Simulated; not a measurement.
rock salt BaS, (110) cell, strained to NaI (held in plane at the lattice of NaI): strain +1.58 and +1.58 % in plane, -1.11 % along the normal after relaxing.

```
CELL_PARAMETERS angstrom
      4.61741     0.00000     0.00000
      0.00000     6.53000     0.00000
      0.00000     0.00000     4.49520
ATOMIC_POSITIONS crystal
  Ba 0.00000 0.00000 0.00000
  S  0.00000 0.50000 0.00000
  Ba 0.50000 0.50000 0.50000
  S  0.50000 0.00000 0.50000
```

Values marked by level come from PBE (plane waves to 420 eV, PAW); r2SCAN (plane waves to 500 eV, PAW); PBE with spin-orbit coupling (plane waves to 420 eV, PAW); HSE06 (plane waves to 420 eV, PAW). Geometries and values that name no level are of the first. Values not marked SOC have no spin–orbit coupling; PBE gaps are too small against experiment. Its k-point mesh 7×5×7, Fermi–Dirac width 0.01 eV. HSE06 ran on meshes of its own (4×3×5); its edges and gaps are taken over the mesh and over extra points off it, mostly where PBE has its edges.

All levels ran on one geometry.

```tsv
level	mesh	gap (eV)	valence edge over the mean potential (eV)	conduction edge (eV)
PBE	7×5×7	2.21	1.81	4.02
r2SCAN	7×5×7	2.55	1.57	4.13
HSE06	4×3×5	3.12	1.16	4.28
PBE+SOC	7×5×7	2.18	1.83	4.02
```
